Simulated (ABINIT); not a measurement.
**Input and output of a self-consistent single point for KF (Fm-3m, 2 atoms in the cell) (ABINIT)**

Computed with PBE, norm-conserving pseudopotentials (PseudoDojo nc-sr-05 PBE standard) (plane waves; ABINIT 10.0.3).

This input was run:

```
# KF, PseudoDojo nc-sr-05 PBE standard
pp_dirpath "./"
pseudos "K.upf, F.upf"
acell 3*1.0 Angstrom
rprim
        -0.0000000000    2.6562730000    2.6562730000
         2.6562730000    0.0000000000    2.6562730000
         2.6562730000    2.6562730000    0.0000000000
natom 2
ntypat 2
znucl 19 9
typat 1 2
xred
         0.0000000000    0.0000000000    0.0000000000
         0.5000000000    0.5000000000    0.5000000000
ecut 42 Ha
occopt 1
nband 10
kptopt 1
ngkpt 6 6 6
nshiftk 1
shiftk 0 0 0
nstep 60
tolvrs 1.0e-11
prtwf 0
prtden 0
prtvol 1
enunit 1
```

Output, abridged:

```
 Symmetries : space group Fm -3 m (#225); Bravais cF (face-center cubic)

 -outvars: echo values of preprocessed input variables --------
            acell      1.8897261329E+00  1.8897261329E+00  1.8897261329E+00 Bohr
             ecut      4.20000000E+01 Hartree
           enunit           1
              ixc     -101130
         kptrlatt        6    0    0      0    6    0      0    0    6
          kptrlen      4.25929603E+01
            natom           2
            nband          10
            ngfft          45      45      45
             nkpt          16
            nstep          60
             nsym          48
           ntypat           2
            rprim     -0.0000000000E+00  2.6562730000E+00  2.6562730000E+00
                       2.6562730000E+00  0.0000000000E+00  2.6562730000E+00
                       2.6562730000E+00  2.6562730000E+00  0.0000000000E+00
          spgroup         225
           tolvrs      1.00000000E-11
            typat      1  2
             xred      0.0000000000E+00  0.0000000000E+00  0.0000000000E+00
                       5.0000000000E-01  5.0000000000E-01  5.0000000000E-01
            znucl       19.00000    9.00000

== DATASET  1 ==================================================================

 Real(R)+Recip(G) space primitive vectors, cartesian coordinates (Bohr,Bohr^-1):
 R(1)=  0.0000000  5.0196285  5.0196285  G(1)= -0.0996090  0.0996090  0.0996090
 R(2)=  5.0196285  0.0000000  5.0196285  G(2)=  0.0996090 -0.0996090  0.0996090
 R(3)=  5.0196285  5.0196285  0.0000000  G(3)=  0.0996090  0.0996090 -0.0996090
 Unit cell volume ucvol=  2.5295585E+02 bohr^3
 Angles (23,13,12)=  6.00000000E+01  6.00000000E+01  6.00000000E+01 degrees

 getcut: wavevector=  0.0000  0.0000  0.0000  ngfft=  45  45  45
         ecut(hartree)=     42.000   => boxcut(ratio)=   2.12460

12 -101130 2 -1 2222                          pspcod,pspxc,lmax,lloc,mmax
     nproj     2     2     2

12 -101130 2 -1 832                           pspcod,pspxc,lmax,lloc,mmax
     nproj     2     2     1

   2.12801379E+02                                ecore*ucvol(ha*bohr**3)

_setup2: Arith. and geom. avg. npw (full set) are    3288.106    3288.092

--- !BeginCycle
solver: {iscf: 7, nstep: 60, nline: 4, wfoptalg: 0, }
tolerances: {tolvrs: 1.00E-11, }
...

     iter   Etot(hartree)      deltaE(h)  residm     vres2
 ETOT  1  -54.706019493007    -5.471E+01 2.098E-01 6.681E+02
 ETOT  2  -54.696550621689     9.469E-03 1.846E-03 6.402E+02
 ETOT  3  -54.818995335651    -1.224E-01 4.017E-03 4.079E+01
 ETOT  4  -54.824183866816    -5.189E-03 5.795E-04 7.032E-01
 ETOT  5  -54.824256918834    -7.305E-05 7.093E-05 5.363E-02
 ETOT  6  -54.824264430843    -7.512E-06 3.206E-05 2.432E-03
 ETOT  7  -54.824264675472    -2.446E-07 1.668E-05 7.364E-05
 ETOT  8  -54.824264682234    -6.763E-09 3.229E-06 3.593E-06
 ETOT  9  -54.824264682567    -3.326E-10 3.525E-06 5.921E-09
 ETOT 10  -54.824264682567    -1.776E-13 1.135E-06 1.643E-10
 ETOT 11  -54.824264682568    -6.040E-13 1.188E-06 2.597E-11
 ETOT 12  -54.824264682566     1.748E-12 4.303E-07 7.274E-13

 At SCF step   12       vres2   =  7.27E-13 < tolvrs=  1.00E-11 =>converged.

 Cartesian components of stress tensor (hartree/bohr^3)
  sigma(1 1)= -6.55703664E-05  sigma(3 2)=  0.00000000E+00
  sigma(2 2)= -6.55703664E-05  sigma(3 1)=  0.00000000E+00
  sigma(3 3)= -6.55703664E-05  sigma(2 1)=  0.00000000E+00

 ----iterations are completed or convergence reached----

 reduced coordinates (array xred) for    2 atoms
       0.000000000000      0.000000000000      0.000000000000
       0.500000000000      0.500000000000      0.500000000000
 cartesian forces (eV/Angstrom) at end:
    1     -0.00000000000000    -0.00000000000000    -0.00000000000000
    2     -0.00000000000000    -0.00000000000000    -0.00000000000000
 frms,max,avg= 0.0000000E+00 0.0000000E+00   0.000E+00  0.000E+00  0.000E+00 e/A
 length scales=  1.889726132886  1.889726132886  1.889726132886 bohr
              =  1.000000000000  1.000000000000  1.000000000000 angstroms
 Fermi (or HOMO) energy (eV) =   0.23148   Average Vxc (eV)=  -8.57307
 Eigenvalues (   eV  ) for nkpt=  16  k points:
 kpt#   1, nband= 10, wtk=  0.00463, kpt=  0.0000  0.0000  0.0000 (reduced coord)
 -25.83608  -18.37379   -9.07265   -9.07265   -9.07265    0.23148    0.23148    0.23148
   6.52343   10.97365
 prteigrs : prtvol=0 or 1, do not print more k-points.

--- !EnergyTerms
comment             : Components of total free energy in Hartree
kinetic             :  2.65400387353338E+01
hartree             :  1.40391138862340E+01
xc                  : -1.20112003353976E+01
Ewald energy        : -3.65235401641332E+01
psp_core            :  8.41258977089472E-01
local_psp           : -4.93500280837878E+01
non_local_psp       :  1.64009230209537E+00
total_energy        : -5.48242646825660E+01
total_energy_eV     : -1.49184411111954E+03
band_energy         : -5.30248905118569E+00
...

-Cartesian components of stress tensor (GPa)         [Pressure=  1.9291E+00 GPa]
- sigma(1 1)= -1.92914646E+00  sigma(3 2)=  0.00000000E+00
- sigma(2 2)= -1.92914646E+00  sigma(3 1)=  0.00000000E+00
- sigma(3 3)= -1.92914646E+00  sigma(2 1)=  0.00000000E+00

 Calculation completed.
```

The run converged in 12 iterations.

The starting cell comes from a database of computed structures (which also holds hypothetical and non-ambient phases and stackings), without a prior relaxation at this level. Its lattice was rescaled by a random factor within 2.5 % of one.
